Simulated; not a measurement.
A self-consistent single point of NbRu (P1, 2 atoms in the cell) with the unnamed code.

Method: PBEsol, PAW files made with PBE (plane waves; the unnamed code).

```
CELL_PARAMETERS angstrom
      3.18649     0.00000     0.00000
      0.00000     3.18649     0.00000
      0.00000     0.00000     3.18649
ATOMIC_POSITIONS crystal
  Nb 0.98809 0.01268 0.00951
  Ru 0.51191 0.48732 0.49049
```

Reference input (self-consistent single point, DFT, LDA (PW92), plane waves, PAW files made with PBE): basis.ecutwfc = 420 eV; kpoints.mp_grid.grid = 8 8 8; hamiltonian.xc = lda; hamiltonian.pseudopotentials = {kind: paw} (an earlier, softer set of the program's PAW files); scf.occupations.method = gaussian; scf.occupations.width = 0.136 eV. This run's input differs from it in these lines:

Unnamed-code input:
```diff
@@ -14,3 +14,3 @@
 hamiltonian:
-  xc: lda
+  xc: pbesol
   pseudopotentials: { paw: { folder: ./paw }, kind: paw }
```

The program printed (abridged):

```
SCF iter   1: F=—  HF=-10314.664436 eV  |F-HF|=—  |Δ(HF+E_count)|=         —  Δρ=1.81e-1  dr2=1.43e1  ethr=3.10e-3  ⟨swp⟩=4.7  Hψ=19651  notcnv=0
all-band conjugate gradients solve this SCF's bands
preconditioner: auto → none
SCF iter   2: F=—  HF=-10313.059413 eV  |F-HF|=—  |Δ(HF+E_count)|=    1.61e0  Δρ=1.11e-1  dr2=5.96e0  ethr=3.10e-3  ⟨swp⟩=2.3  Hψ=10555  notcnv=0  defer=40
   [... lines left out ...]
SCF iter   6: F=—  HF=-10312.263371 eV  |F-HF|=—  |Δ(HF+E_count)|=   1.35e-4  Δρ=5.03e-4  dr2=1.17e-4  ethr=2.63e-6  ⟨swp⟩=2.1  Hψ=6305  notcnv=0  defer=5
SCF iter   7: F=—  HF=-10312.263362 eV  |F-HF|=—  |Δ(HF+E_count)|=   8.91e-6  Δρ=5.43e-5  dr2=7.51e-7  ethr=4.05e-7  ⟨swp⟩=1.0  Hψ=4939  notcnv=0  defer=5
SCF iter   8: F=—  HF=-10312.263360 eV  |F-HF|=—  |Δ(HF+E_count)|=   1.52e-6  Δρ=5.54e-6  dr2=5.30e-9  ethr=3.45e-10  ⟨swp⟩=5.1  Hψ=21629  notcnv=0
SCF iter   9: F=-10312.263360 eV  HF=-10312.263360 eV  |F-HF|=1.10e-9  |Δ(HF+E_count)|=   1.30e-9  Δρ=1.82e-6  dr2=1.27e-9  ethr=1.83e-11  ⟨swp⟩=2.0  Hψ=14299  notcnv=0
SCF 1 converged in 9 iterations: F = -10312.263360 eV  dr2 = 1.27e-9
Free energy (F): -10312.263360 eV
Internal energy: -10312.230982 eV  (E = F + TS)
E sigma→0 (E₀):  -10312.247171 eV
Entropy (-TS):   -0.032378 eV (-16.189 meV/atom)
Fermi energy:    20.199938 eV
--- Forces (eV/Å), atoms counted from 1 ---
  atom   1  Nb     0.15564623    -0.16637192    -0.11997910
  atom   2  Ru    -0.15565480     0.16638494     0.11997705
--- Stress (GPa, compression-positive) ---
       -9.213375      -0.317679      -0.213023
       -0.317679      -9.261003       0.233258
       -0.213023       0.233258      -9.061529
  P = ⅓ Tr σ = -9.1786 GPa (-91.786 kbar)
  The stress holds the Pulay correction. Without it, at fixed plane waves, as pw.x and ABINIT print it: P = -9.2680 GPa
```

The run converged in 9 iterations. Against the reference run the pressure goes from -13.69 to -9.18 GPa and the largest force goes from 0.201 to 0.258 eV/Å.

The starting cell comes from a database of computed structures (which also holds hypothetical and non-ambient phases and stackings), without a prior relaxation at this level. Its atoms were displaced at random from the sites of space group no. 221. Spin polarisation is off. With a pressure of about -9 GPa the cell is away from its equilibrium volume at this level. The unnamed code's pressure includes its estimate of the finite-basis (Pulay) stress.
